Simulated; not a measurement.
Starting geometry of a relaxation of a model of amorphous Si20O44 on fcc Rh (111), as a machine-learned potential (CHGNet) left it. It is a model cell: composition and starting density were chosen by hand.

```
Rh12O11Si5
1.0
    8.12466     0.00000     0.00000
    0.00000     9.38155     0.00000
    0.00000     0.00000    21.86530
Rh Si O
48 20 44
Direct
  0.99475   0.16670   0.01791
  0.16732   0.40945   0.01737
  0.00667   0.65752   0.01614
  0.17262   0.90938   0.01189
  0.35399   0.15514   0.00870
  0.49795   0.40364   0.00136
  0.33618   0.65497   0.01293
  0.49856   0.90001   0.99518
  0.66603   0.16082   0.01881
  0.82892   0.41723   0.01441
  0.65781   0.65656   0.01981
  0.83000   0.92420   0.01416
  0.17143   0.08207   0.11342
  0.00014   0.33436   0.11616
  0.16778   0.58120   0.11585
  0.00144   0.83303   0.11249
  0.50001   0.07878   0.11495
  0.33928   0.33012   0.11124
  0.49801   0.57878   0.11739
  0.33964   0.83202   0.11032
  0.83485   0.08040   0.11725
  0.66673   0.33709   0.11294
  0.83420   0.58216   0.11701
  0.66384   0.83497   0.11135
  0.00842   0.99853   0.21700
  0.17099   0.25071   0.21454
  0.00433   0.49958   0.21984
  0.17378   0.75246   0.21332
  0.33977   0.99823   0.21755
  0.50369   0.25216   0.21459
  0.33508   0.49700   0.21913
  0.50533   0.75170   0.21683
  0.66909   0.00121   0.21834
  0.83438   0.25391   0.21627
  0.67209   0.50209   0.22079
  0.83523   0.75376   0.21423
  0.00368   0.16881   0.31306
  0.18090   0.42194   0.31995
  0.00620   0.67761   0.31146
  0.17136   0.92315   0.32281
  0.33741   0.17264   0.31350
  0.50567   0.41824   0.31799
  0.33550   0.67295   0.31398
  0.50417   0.92357   0.32214
  0.67002   0.17468   0.31523
  0.83615   0.41880   0.32202
  0.66998   0.67173   0.31904
  0.83803   0.92312   0.31668
  0.80146   0.73717   0.55548
  0.78160   0.34752   0.67830
  0.06641   0.96753   0.42054
  0.74891   0.40911   0.53574
  0.97931   0.77537   0.88148
  0.49804   0.48816   0.86567
  0.36659   0.06881   0.61130
  0.87659   0.64525   0.67500
  0.37353   0.34867   0.54009
  0.59762   0.07565   0.71188
  0.05824   0.35373   0.76183
  0.24690   0.09633   0.73902
  0.87322   0.47113   0.86876
  0.05439   0.30089   0.45881
  0.35041   0.77805   0.86978
  0.17243   0.82504   0.53842
  0.32184   0.59261   0.75709
  0.68480   0.84630   0.44045
  0.23990   0.58268   0.62337
  0.92007   0.90760   0.76082
  0.31272   0.42800   0.60285
  0.40246   0.18280   0.55747
  0.19987   0.23760   0.77863
  0.64132   0.24627   0.70862
  0.14436   0.50978   0.75738
  0.02667   0.39419   0.39578
  0.47222   0.34960   0.90860
  0.87883   0.31356   0.49572
  0.76275   0.99452   0.73431
  0.76686   0.51318   0.70163
  0.04257   0.58439   0.64009
  0.44836   0.48272   0.79205
  0.96783   0.29916   0.69861
  0.16048   0.09539   0.95675
  0.26490   0.94302   0.57905
  0.90582   0.37665   0.92933
  0.55352   0.40502   0.51458
  0.86683   0.93170   0.42787
  0.25057   0.13291   0.66574
  0.08915   0.13014   0.44871
  0.81408   0.57296   0.53060
  0.48438   0.88361   0.89976
  0.26088   0.67685   0.56040
  0.97769   0.81894   0.55389
  0.53890   0.94746   0.41481
  0.88576   0.88028   0.83341
  0.22297   0.36506   0.49049
  0.68970   0.54080   0.86603
  0.54088   0.02062   0.64338
  0.99717   0.60832   0.86255
  0.67015   0.82841   0.51566
  0.93127   0.75302   0.72827
  0.33361   0.74418   0.79490
  0.37904   0.61412   0.89740
  0.69339   0.68800   0.41036
  0.75439   0.72928   0.62766
  0.16652   0.83414   0.89095
  0.87100   0.77440   0.94510
  0.18071   0.86115   0.46524
  0.34856   0.63066   0.68392
  0.91170   0.36169   0.81234
  0.43702   0.05078   0.75707
  0.76075   0.34389   0.60451
  0.09886   0.98250   0.75100
```

Method: PBE, scalar-relativistic without spin-orbit coupling (plane waves to 420 eV, PAW). Sampling: a 2×2×1 Γ-centred mesh; Fermi-Dirac width 0.1 eV; no spin polarisation. The cell may change along c alone.

Bonds are counted up to Rh-Rh 3.12 Å, Rh-Si 2.78 Å, Rh-O 2.50 Å, Si-Si 2.60 Å, Si-O 1.92 Å, O-O 1.58 Å. Two cations that share two anions don't count as bonded, nor two that share one unless they lie closer than Rh-Rh 3.04 Å, Rh-Si 2.71 Å, Si-Si 2.38 Å.

Task: What does the relaxation do?

Result: The energy falls by 12 meV/atom in 22 steps, and the largest force component goes from 1.24 to 0.020 eV/Å. The calculation finished and met its thresholds. The volume changes by -0.4 %, to 1659.5 Å³ (the energy change holds a step of up to some meV/atom where a fresh plane-wave basis is taken at the new cell). Stress components of up to 1.2 GPa stay. Mean coordination at one set of cut-offs (metal atoms count anions alone where O, N, F or Cl are present; crystal and film together): Rh 0.27 to 0.35, Si 4.00 to 4.00, O 2.09 to 2.18.

Task: Which 6 atoms move most, and how (Å, apart from the cell's own change and a common shift)?

Result: 
```json
[
 {"atom": "O84", "dx": "0.44", "dy": "0.40", "dz": "0.14"},
 {"atom": "O74", "dx": "0.00", "dy": "-0.47", "dz": "-0.20"},
 {"atom": "O98", "dx": "-0.16", "dy": "0.17", "dz": "-0.21"},
 {"atom": "O86", "dx": "0.07", "dy": "-0.20", "dz": "-0.20"},
 {"atom": "O75", "dx": "-0.12", "dy": "0.03", "dz": "0.26"},
 {"atom": "O96", "dx": "-0.01", "dy": "-0.13", "dz": "0.24"}
]
```
